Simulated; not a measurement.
Subject: the formation energy of TiSi (Pnma) from the elements. Reaction: Ti (hcp) + Si (diamond) → TiSi (Pnma). Negative: the products are lower in energy. The value is per atom of the solid.

TiSi (Pnma), 8 atoms in the cell; this is a cell whose start was taken from, or built on, an entry of a structure database, and that this text hasn't matched to a measured one; spin state with PBE: run without spin, k-point mesh 10×8×6 on the run's own vectors.
```yaml
crystal:
  lattice:
    - [0.00000, 3.64923, 0.00000]
    - [0.00000, 0.00000, 5.00808]
    - [6.53277, 0.00000, 0.00000]
  atoms:
    - { symbol: Ti, position: [0.25000, 0.37115, 0.67614] }
    - { symbol: Ti, position: [0.75000, 0.62885, 0.32386] }
    - { symbol: Ti, position: [0.75000, 0.87115, 0.82386] }
    - { symbol: Ti, position: [0.25000, 0.12885, 0.17614] }
    - { symbol: Si, position: [0.25000, 0.85418, 0.54414] }
    - { symbol: Si, position: [0.75000, 0.14582, 0.45586] }
    - { symbol: Si, position: [0.75000, 0.35418, 0.95586] }
    - { symbol: Si, position: [0.25000, 0.64582, 0.04414] }
```

Ti (hcp, P6₃/mmc), 2 atoms in the cell; spin state with PBE: run without spin, k-point mesh 24×24×14 on the run's own vectors. Conventional cell: a = b = 2.940 Å, c = 4.654 Å, α = β = 90.00°, γ = 120.00°.

Si (diamond, Fd-3m), 2 atoms in the cell, k-point mesh 10×10×10 on the run's own vectors. Conventional cell: a = 5.4697 Å, b = 5.4697 Å, c = 5.4697 Å, α = 90.00°, β = 90.00°, γ = 90.00°.

All numbers come from an electronic-structure code, plane waves with PAW, its PAW set soft_1, cutoff 420 eV, 500 eV for r2SCAN. The structures are at rest with PBE; other levels are single points on them. Neutral cells; Fermi-Dirac smearing of at most 0.10 eV in the solids, energies taken to zero width. The lattices are those relaxed with PBE, so at other levels the solids can be strained, which adds to the spread. A dispersion term (D3(BJ), or D4 for r2SCAN) was computed beside these levels and is taken off wherever the name lacks it. Space groups of crystals are read within 0.01 Å. No zero-point or thermal terms. The structures are the rest points that the relaxations reached, not proven lowest.

**Question.** Predict the value from PBE.

**Answer.** -0.77 eV/atom, for Ti (hcp) + Si (diamond) → TiSi (Pnma).

**Question.** How does the value move with the functional?

**Answer.** 
| Method | value (eV/atom) | less PBE |
|---|---|---|
| r2SCAN | -0.80 | -0.03 |

The levels shown span 0.03 eV/atom, from r2SCAN (-0.80) to PBE (-0.77).
